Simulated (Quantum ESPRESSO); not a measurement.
## Convergence test for InAgSe₂ (I-42d, 8 atoms in the cell)

```
InAgSe2
1.0
   -3.06786     3.06786     5.96260
    3.06786    -3.06786     5.96260
    3.06786     3.06786    -5.96260
In Ag Se
2 2 4
Direct
  0.25000   0.75000   0.50000
  0.50000   0.50000   0.00000
  0.00000   0.00000   0.00000
  0.75000   0.25000   0.50000
  0.61885   0.62500   0.49385
  0.37500   0.86885   0.99385
  0.13115   0.12500   0.50615
  0.87500   0.38115   0.00615
```

Level of theory: PBE, GBRV 1.5 ultrasoft (PBE) pseudopotentials (plane waves; Quantum ESPRESSO).

The starting cell comes from a database of computed structures (which also holds hypothetical and non-ambient phases and stackings), without a prior relaxation at this level. The run gives no clean gap (levels at the Fermi energy touch, overlap or are partly filled at this smearing), which alone does not show that the compound is a metal.

Held fixed: ecutwfc = 40 Ry; occupations = smearing; smearing = marzari-vanderbilt; degauss = 0.0073499 Ry; potentials = {In: in_pbe_v1.4.uspp.F.UPF, Ag: ag_pbe_v1.4.uspp.F.UPF, Se: se_pbe_v1.uspp.F.UPF}; K_POINTS = automatic 5 5 5 0 0 0; conv_thr = 1e-10 Ry; mixing_beta = 0.5.

ΔF is the free energy per atom less that of the last row (640 Ry).

The series runs over ecutrho = 80 Ry; 120 Ry; 160 Ry; 200 Ry; 240 Ry; 320 Ry; 400 Ry; 480 Ry; 640 Ry.

Problem. From which setting on does the energy stay within 10 meV/atom of the last one?

Solution. From ecutrho = 120 Ry on; the one before it is off by 130 meV/atom.

Problem. From which setting on does the largest force stay within 0.005 eV/Å of the last one?

Solution. From ecutrho = 120 Ry on; the one before it is off by 0.0084 eV/Å. The value it settles on is 0.164 eV/Å at this level of theory and with the other settings as held.

```
ecutrho  ΔF (meV/atom)  pressure (GPa)  largest force (eV/Å)  iterations
-------  -------------  --------------  --------------------  ----------
80 Ry           -127.5            3.79                 0.155          15
120 Ry            -6.6            1.11                 0.164          16
160 Ry            -3.1            1.19                 0.162          16
200 Ry           -0.67            1.06                 0.164          16
240 Ry           -0.42            1.11                 0.164          16
320 Ry           -0.12            1.08                 0.164          16
400 Ry           -0.06            1.08                 0.164          16
480 Ry           -0.02            1.07                 0.164          16
640 Ry            0.00            1.07                 0.164          16
```
